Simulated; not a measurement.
A self-consistent single point of Ga2Pt (Fm-3m, 3 atoms in the cell) with the unnamed code

Computed with PBEsol, PAW files made with PBE (plane waves; the unnamed code).

Input as run:

Unnamed-code input:
```yaml
crystal:
  lattice:
    - [0.000000, 2.967920, 2.967920]
    - [2.967920, 0.000000, 2.967920]
    - [2.967920, 2.967920, 0.000000]
  atoms:
    - { symbol: Ga, position: [0.750000, 0.750000, 0.750000] }
    - { symbol: Ga, position: [0.250000, 0.250000, 0.250000] }
    - { symbol: Pt, position: [0.000000, 0.000000, 0.000000] }
kpoints:
  mp_grid: { grid: [8, 8, 8] }
hamiltonian:
  xc: pbesol
  pseudopotentials: { paw: { folder: ./paw }, kind: paw }
scf:
  occupations: { method: gaussian, width: 0.02 Ry }
output:
  forces: true
  eigenvalues: true
  stress: true
```

Log, with long lists cut:

```
WARN basis.ecutwfc = 420 eV, the default
WARN dft: RAYON_NUM_THREADS=1 ignored (pool sized by the plan → 1); use --threads N
Pseudopotentials: kind: paw
Pseudopotential: Ga, paw, valence charge 13
Pseudopotential: Pt, paw, valence charge 18
Crystal: 3 atoms, lattice volume = 52.286 Å³
Basis set: ecut = 420 eV, 965 PW (Γ), exchange–correlation on 60×60×60 points (8 copies of the dense FFT grid, shifted against one another)
Bands: 27, of which v1, the nominal top of the filled ones, is band 22 counted from 1 (21 counted from 0)
Symmetry: 48 space group operations
Space group: Fm-3m (ITA 225), of the structure as read, at distance tolerance 3.7e-5 Å
k-points: 29 of 512
PAW frozen core: Ga, regenerated for the run's functional, and the local potential with it
PAW frozen core: Pt, regenerated for the run's functional, and the local potential with it
Initial density: superposition of atomic densities (chi_scale 0.1, normalization cell, long waves kept (reshape's long-wave potential 0.00 eV rms))
Initial wavefunctions: pseudopotential atomic-orbital guess
Eigensolver: davidson
Functional: x = pbesol(κ = 0.804, μ = 0.12345679012345678), c = pbesol(β = 0.046)
SCF iter   1: F=—  HF=-19875.421176 eV  |F-HF|=—  |Δ(HF+E_count)|=         —  Δρ=1.18e-1  dr2=9.13e0  ethr=3.10e-3  ⟨swp⟩=4.4  Hψ=2816  notcnv=0
all-band conjugate gradients solve this SCF's bands
preconditioner: auto → Kerker (q_TF=auto, 2.651 Å⁻¹)
SCF iter   2: F=—  HF=-19873.573297 eV  |F-HF|=—  |Δ(HF+E_count)|=    1.85e0  Δρ=3.08e-2  dr2=2.22e-1  ethr=3.10e-3  ⟨swp⟩=2.0  Hψ=1761  notcnv=0  defer=8
SCF iter   3: F=—  HF=-19873.547889 eV  |F-HF|=—  |Δ(HF+E_count)|=   2.54e-2  Δρ=1.61e-2  dr2=5.03e-2  ethr=5.06e-4  ⟨swp⟩=2.2  Hψ=1503  notcnv=0  defer=8
SCF iter   4: F=—  HF=-19873.552626 eV  |F-HF|=—  |Δ(HF+E_count)|=   4.74e-3  Δρ=3.61e-3  dr2=6.84e-3  ethr=1.14e-4  ⟨swp⟩=2.0  Hψ=1061  notcnv=0  defer=8
SCF iter   5: F=—  HF=-19873.547687 eV  |F-HF|=—  |Δ(HF+E_count)|=   4.94e-3  Δρ=1.66e-3  dr2=2.46e-3  ethr=1.55e-5  ⟨swp⟩=2.0  Hψ=1163  notcnv=0  defer=8
SCF iter   6: F=—  HF=-19873.547997 eV  |F-HF|=—  |Δ(HF+E_count)|=   3.10e-4  Δρ=4.59e-4  dr2=2.04e-4  ethr=5.58e-6  ⟨swp⟩=2.6  Hψ=1199  notcnv=0  defer=8
SCF iter   7: F=—  HF=-19873.548098 eV  |F-HF|=—  |Δ(HF+E_count)|=   1.02e-4  Δρ=1.97e-4  dr2=2.45e-5  ethr=4.64e-7  ⟨swp⟩=2.0  Hψ=967  notcnv=0  defer=8
SCF iter   8: F=—  HF=-19873.548104 eV  |F-HF|=—  |Δ(HF+E_count)|=   5.56e-6  Δρ=5.06e-5  dr2=1.29e-6  ethr=5.57e-8  ⟨swp⟩=2.0  Hψ=991  notcnv=0  defer=8
SCF iter   9: F=—  HF=-19873.548105 eV  |F-HF|=—  |Δ(HF+E_count)|=   1.08e-6  Δρ=1.81e-5  dr2=9.57e-8  ethr=2.27e-10  ⟨swp⟩=4.7  Hψ=3641  notcnv=0
SCF iter  10: F=-19873.548105 eV  HF=-19873.548105 eV  |F-HF|=4.04e-10  |Δ(HF+E_count)|=   6.80e-8  Δρ=2.17e-6  dr2=2.03e-9  ethr=2.18e-10  ⟨swp⟩=4.6  Hψ=2902  notcnv=0
SCF 1 converged in 10 iterations: F = -19873.548105 eV  dr2 = 2.03e-9
SCF converged after 10 iterations
Free energy (F): -19873.548105 eV
Harris-Foulkes:  -19873.548105 eV  (|F-HF|=4.04e-10)
Internal energy: -19873.497595 eV  (E = F + TS)
E sigma→0 (E₀):  -19873.522850 eV
Entropy (-TS):   -0.050510 eV (-16.837 meV/atom)
Fermi energy:    13.442219 eV
--- Per-component energies (eV) ---
  E_band       = -289.165808
  E_kinetic    = 822.599402
  E_local      = -4532.381220  (includes V_loc(G=0)·N_el)
  E_nonlocal   = 22.167834
  E_hartree    = 2459.147818
  E_xc         = -357.917779
  E_vxc        = -384.693933  (∫ρ·V_xc dr)
  E_paw        = -13250.425017  (= ΣΔE_a)
  E_vpaw       = -1135.152278  (= ΣTr[D̂ρ^β])
  E_aug_tail   = 0.000745  (compensation charges beyond the density's cutoff)
  E_ewald      = -5038.702368
  E_core_change = 2.012989  (= ΣΔE_core)
  E_smearing   = -0.050510  (= −TS)
  E_closure    = 0.000000  (closes the sum)
  Σ components = -19873.548105   (vs F -19873.548105, Δ=0.00e0)
--- Forces (eV/Å), atoms counted from 1 ---
  atom   1  Ga    -0.00000000    -0.00000000    -0.00000000
   [... zero for the other atoms too ...]
  max |Σ_I F_I| component: 1.16e-17 eV/Å
--- Stress (GPa, compression-positive) ---
       -0.885307       0.000000      -0.000000
        0.000000      -0.885307       0.000000
        0.000000       0.000000      -0.885307
  P = ⅓ Tr σ = -0.8853 GPa (-8.853 kbar)
  The stress holds the Pulay correction. Without it, at fixed plane waves, as pw.x and ABINIT print it: P = -0.9395 GPa
--- Band table (eV; the first three rows and the last of 29) ---
  k-point 0: bands = ["-85.3794", "-39.5119", "-39.5119", "-39.5119", "-1.5437", "-1.5437", "-1.4414", "-1.4414", "-1.4414", "-1.2742", "-1.2742", "-1.2742", "-1.1393", "-1.1393", "2.3821", "8.4602", "8.4602", "8.4602", "10.1674", "10.1674", [...]
  k-point 1: bands = ["-85.3794", "-39.5123", "-39.5120", "-39.5120", "-1.5281", "-1.5281", "-1.4452", "-1.4352", "-1.4352", "-1.2800", "-1.2800", "-1.2746", "-1.1554", "-1.1554", "2.6008", "8.1690", "8.5493", "8.5493", "10.1260", "10.1260", [...]
  k-point 2: bands = ["-85.3794", "-39.5132", "-39.5121", "-39.5121", "-1.4841", "-1.4841", "-1.4446", "-1.4174", "-1.4174", "-1.2970", "-1.2970", "-1.2865", "-1.2003", "-1.2003", "3.2327", "7.5452", "8.7499", "8.7499", "10.0811", "10.0811", [...]
  k-point 28: bands = ["-85.3793", "-39.5137", "-39.5137", "-39.5128", "-1.4498", "-1.4489", "-1.4489", "-1.4077", "-1.3483", "-1.3483", "-1.3309", "-1.2854", "-1.2461", "-1.2461", "6.6297", "6.6297", "8.1022", "8.4873", "9.9593", "10.4441", [...]
```

The run converged in 10 iterations.

The starting cell comes from a database of computed structures (which also holds hypothetical and non-ambient phases and stackings), without a prior relaxation at this level. Spin-orbit coupling is off. Spin polarisation is off. The unnamed code's pressure includes its estimate of the finite-basis (Pulay) stress.
